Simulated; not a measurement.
Some atoms of an NVE trajectory of SiC (zinc blende; 3C polytype), cell Si32C32, with the crystal as the starting point [in the run: it stayed crystalline; mean temperature 1482 K (target 1500 K); density 3.06 g/cm³, volume +5 % from the start crystal's; mean pressure -1.3 GPa against a target of 0]; time step 1.0 fs, velocity Verlet. Level of theory: PBE (plane waves, PAW). On the run's last frame a denser k-mesh moved the forces by 0.059 eV/Å rms, the static pressure by -0.09 GPa and the free energy by -61 meV/atom, which is about how far such values are converged.

```tsv
atom	mass (u)	x y z (Å)	v (Å/fs)	F (eV/Å)
Si8	28.085	2.48048 2.38149 -0.24432	0.000451 -0.006433 0.001845	-0.2965 1.0441 0.6145
Si14	28.085	0.11770 2.53703 6.47163	-0.002906 -0.006555 0.004771	0.3986 -3.2940 0.8354
C25	12.011	1.19589 5.74218 7.77374	-0.001107 -0.006763 -0.018443	0.7356 -0.6616 -2.4625
C35	12.011	7.85487 1.16346 0.85630	0.004109 -0.006002 -0.005206	-0.3061 0.7268 -0.8543
C36	12.011	8.10703 3.49218 3.15651	-0.017648 -0.006633 -0.004060	-3.2906 -1.3025 -1.8214
Si47	28.085	6.83262 0.06003 6.43256	-0.004105 -0.008192 -0.007277	1.2255 0.2378 -2.4590
```

Q: Give their positions one step later.

A: x' = x + vΔt + FΔt²/(2m), with 1 eV/(Å·u) = 0.0096485 Å/fs².
```tsv
atom	x' y' z' (Å)
Si8	2.48088 2.37523 -0.24237
Si14	0.11486 2.52991 6.47654
C25	1.19508 5.73515 7.75431
C35	7.85885 1.15775 0.85075
C36	8.08806 3.48502 3.15172
Si47	6.82873 0.05188 6.42486
```
